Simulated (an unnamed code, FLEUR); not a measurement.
A FLEUR input for a self-consistent single point of PtTe₂ (P-3m1, 3 atoms in the cell) (DFT, PBE, all-electron FLAPW (FLEUR), scalar-relativistic valence):

Input of the input generator:

```
scf PtTe2
&input film=f /
3.7316423257 -6.4633941039 0.0000000000
3.7316423257 6.4633941039 0.0000000000
0.0000000000 0.0000000000 9.6670829631
1.0
1.0 1.0 1.0

3
52 0.3333333333 0.6666666667 0.2540000000
52 0.6666666667 0.3333333333 0.7460000000
78 -0.0000000000 -0.0000000000 -0.0000000000

&comp jspins=1 /
&kpt div1=10 div2=10 div3=7 gamma=t /
&end /
```

```xml
<?xml version="1.0" encoding="UTF-8" standalone="no"?>
<fleurInput fleurInputVersion="0.39">
   <comment>
      scf PtTe2                                                                                           
   </comment>
   <calculationSetup>
      <cutoffs Kmax="4.3" Gmax="17.2" GmaxXC="17.2" numbands="0"/>
      <scfLoop itmax="100" minDistance="0.00001" maxIterBroyd="15" imix="Anderson" alpha="0.05" precondParam="0.0" spinf="2.0"/>
      <coreElectrons ctail="T" frcor="F" kcrel="0" coretail_lmax="0"/>
      <xcFunctional name="pbe" relativisticCorrections="F"/>
      <magnetism jspins="1"/>
      <soc l_soc="F" theta="0.0" phi="0.0" spav="F"/>
      <expertModes spex="0" secvar="F"/>
      <geometryOptimization l_f="T" forcealpha="1.0" forcemix="BFGS" epsdisp="0.00001" epsforce="0.00001"/>
      <ldaU l_linMix="F" mixParam="0.05" spinf="1.0"/>
   </calculationSetup>
   <cell>
      <bzIntegration valenceElectrons="48.0" mode="gauss" fermiSmearingEnergy="0.00734986">
         <kPointListSelection listName="default-1"/>
         <!-- k-points included here -->
         <xi:include xmlns:xi="http://www.w3.org/2001/XInclude" href="kpts.xml"> </xi:include>
      </bzIntegration>
      <!-- symmetry operations included here -->
      <xi:include xmlns:xi="http://www.w3.org/2001/XInclude" href="sym.xml"> </xi:include>
      <bulkLattice scale="1.0">
         <bravaisMatrix>
            <row-1>    3.7316423257000002    -6.4633941038999998     0.0000000000000000</row-1>
            <row-2>    3.7316423257000002     6.4633941038999998     0.0000000000000000</row-2>
            <row-3>    0.0000000000000000     0.0000000000000000     9.6670829631000004</row-3>
         </bravaisMatrix>
      </bulkLattice>
   </cell>
   <atomSpecies>
      <species name="Tellurium (Te)" element="Te" atomicNumber="52">
         <mtSphere radius="2.32" gridPoints="817" logIncrement="0.016"/>
         <atomicCutoffs lmax="10" lnonsphr="8"/>
         <electronConfig flipSpins="F">
            <coreConfig>(1s1/2) (2s1/2) (2p1/2) (2p3/2) (3s1/2) (3p1/2) (3p3/2) (4s1/2) (3d3/2) (3d5/2) (4p1/2) (4p3/2)</coreConfig>
            <valenceConfig>(5s1/2) (4d3/2) (4d5/2) (5p1/2) (5p3/2)</valenceConfig>
            <stateOccupation state="(5p1/2)" spinUp="0.6666666666667" spinDown="0.6666666666667"/>
            <stateOccupation state="(5p3/2)" spinUp="1.3333333333333" spinDown="1.3333333333333"/>
         </electronConfig>
         <energyParameters s="5" p="5" d="5" f="4"/>
         <lo type="SCLO" l="2" n="4" eDeriv="0"/>
      </species>
      <species name="Platinum (Pt)" element="Pt" atomicNumber="78">
         <mtSphere radius="2.32" gridPoints="817" logIncrement="0.016"/>
         <atomicCutoffs lmax="10" lnonsphr="8"/>
         <electronConfig flipSpins="F">
            <coreConfig>(1s1/2) (2s1/2) (2p1/2) (2p3/2) (3s1/2) (3p1/2) (3p3/2) (4s1/2) (3d3/2) (3d5/2) (4p1/2) (4p3/2) (5s1/2) (4d3/2) (4d5/2) (4f5/2) (4f7/2)</coreConfig>
            <valenceConfig>(5p1/2) (5p3/2) (6s1/2) (5d3/2) (5d5/2)</valenceConfig>
            <stateOccupation state="(6s1/2)" spinUp="0.5" spinDown="0.5"/>
            <stateOccupation state="(5d3/2)" spinUp="1.8" spinDown="1.8"/>
            <stateOccupation state="(5d5/2)" spinUp="2.7" spinDown="2.7"/>
         </electronConfig>
         <energyParameters s="6" p="6" d="5" f="5"/>
         <lo type="SCLO" l="1" n="5" eDeriv="0"/>
      </species>
   </atomSpecies>
   <atomGroups>
      <atomGroup species="Tellurium (Te)">
         <relPos label="                   1">1.000/3.000 -1.000/3.000 .2540000000</relPos>
         <relPos label="                   2">-1.000/3.000 1.000/3.000 -.2540000000</relPos>
         <force calculate="T" relaxXYZ="TTT"/>
      </atomGroup>
      <atomGroup species="Platinum (Pt)">
         <relPos label="                   3">.0000000000 .0000000000 .0000000000</relPos>
         <force calculate="T" relaxXYZ="TTT"/>
      </atomGroup>
   </atomGroups>
   <output dos="F" band="F" slice="F">
      <checks vchk="F" cdinf="F"/>
      <bandDOS minEnergy="-.5*Htr" maxEnergy="0.5*Htr" sigma="0.015" storeEVData="T"/>
      <vacuumDOS vacdos="F" integ="F" star="F" nstars="0" locx1="0.0" locy1="0.0" locx2="0.0" locy2="0.0" nstm="0" tworkf="0.0"/>
      <unfoldingBand unfoldBand="F" supercellX="1" supercellY="1" supercellZ="1"/>
      <plotting iplot="0" polar="F">
         <plot TwoD="T" vec1="  1.0  0.0  0.0" vec2="  0.0  1.0  0.0" vec3="  0.0  0.0  1.0" zero="  0.0  0.0  0.0" file="plot"/>
      </plotting>
      <chargeDensitySlicing numkpt="0" minEigenval="0.0" maxEigenval="0.0" nnne="0" pallst="F"/>
      <specialOutput eonly="F"/>
      <magneticCircularDichroism mcd="F" energyLo="-10.0" energyUp="0.0"/>
   </output>
  <!-- We include the file relax.xml here to enable relaxations (see documentation) -->
  <xi:include xmlns:xi="http://www.w3.org/2001/XInclude" href="relax.xml"> <xi:fallback/> </xi:include>
</fleurInput>
```

Task: Write the same calculation as an input for the unnamed code.

Result: This is the input that was run; spellings and numerical settings could be chosen otherwise.

Unnamed-code input:
```yaml
# PtTe2
crystal:
  lattice:
    - [1.97470000, -3.42028100, 0.00000000]
    - [1.97470000, 3.42028100, 0.00000000]
    - [0.00000000, 0.00000000, 5.11560000]
  atoms:
    - { symbol: Te, position_ang: [1.97470000, 1.14009369, 1.29936240] }
    - { symbol: Te, position_ang: [1.97470000, -1.14009369, 3.81623760] }
    - { symbol: Pt, position_ang: [0.00000000, 0.00000000, 0.00000000] }
kpoints:
  mp_grid:
    grid: [10, 10, 7]
hamiltonian:
  xc: pbe
  pseudopotentials:
    kind: paw
scf:
  occupations:
    method: gaussian
    width: 0.2
output:
  forces: true
  eigenvalues: true
  stress: true
```

Basis, cutoffs, solver keys and any potentials are the target program's own. This input uses DFT, PBE, plane waves, default PAW files.

The starting cell has typed, rounded lattice constants, without a prior relaxation at this level. For this run, on top of that: lattice scaled by 0.98.
